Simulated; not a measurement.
NV centre in diamond (N on a C site beside a vacancy), reached from two C vacancies with an N atom between them: one set of geometries, relaxed with PBE, evaluated (PAW, plane waves to 420 eV, 500 eV under r2SCAN) with PBE, r2SCAN.

Details: 64-site cell; 2×2×2 shifted k-points; start: the C site; C 1.55 Å away; midway between the emptied sites; charged states image-corrected; not converged in cell size; relaxed from one start, so a lower configuration may exist; flagged in the runs: a doubtful potential alignment at charge +1, which isn't tabulated; at charge 0, r2SCAN leaves forces up to 0.46 eV/Å on the PBE geometry and may fill another orbital of the nearly degenerate pair than PBE does, which would also touch the level and the formation energy.

```
quantity                                                               PBE  r2SCAN
--------------------------------------------------------------------  ----  ------
host gap (eV)                                                         4.13       ?
ε(0/−1) above the VBM (eV)                                            1.99       ?
neutral formation energy against graphite, N2 molecule in a box (eV)  5.78       ?
largest moment on one atom at charge −1 (μB)                          0.25       ?
```

Q: Given the lower rungs, what does r2SCAN give?

A: 
- host gap (eV), r2SCAN: 4.34
- ε(0/−1) above the VBM (eV), r2SCAN: 2.09
- neutral formation energy against graphite, N2 molecule in a box (eV), r2SCAN: 5.68
- largest moment on one atom at charge −1 (μB), r2SCAN: 0.27

The program is a code for electronic structure.
